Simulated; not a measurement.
Rock-salt NbN (the cubic δ phase), treated with r²SCAN (PAW).

Run with plane-wave cutoff 600 eV, 26×26×26 k mesh, Fermi–Dirac smearing 0.086 eV (set by the program), no spin polarisation, scalar-relativistic PAW data made under PBE.

Computed at the level's own relaxed cell.

Hill averages of the elastic tensor: K = 322.9 GPa, G = 137.8 GPa. Volume 10.730 Å³/atom, mean atomic mass 53.457 u.

Question: Work out the density, the sound velocities of a polycrystal and the elastic Debye temperature, and Pugh's ratio at this level.

Answer: ρ = 1.66054 × 53.457/10.730 = 8.273 g/cm³. v_l = √[(K + 4G/3)/ρ] = 7.826 km/s and v_t = √(G/ρ) = 4.081 km/s. The mean follows from 3/v_m³ = 1/v_l³ + 2/v_t³: v_m = 4.566 km/s. Θ_D = (ħ/k_B) v_m (6π²/V)^(1/3) = 76.38 K Å s/km × 4.566 × 1.7672 Å⁻¹ = 616 K, counting all atoms of the cell. K/G = 2.34, to be set beside Pugh's rough bound of 1.75 between brittle and ductile metals.

Note: symmetry holds this phase in the static calculation, where it need not be a minimum.

The program is a quantum-chemistry and plane-wave code.
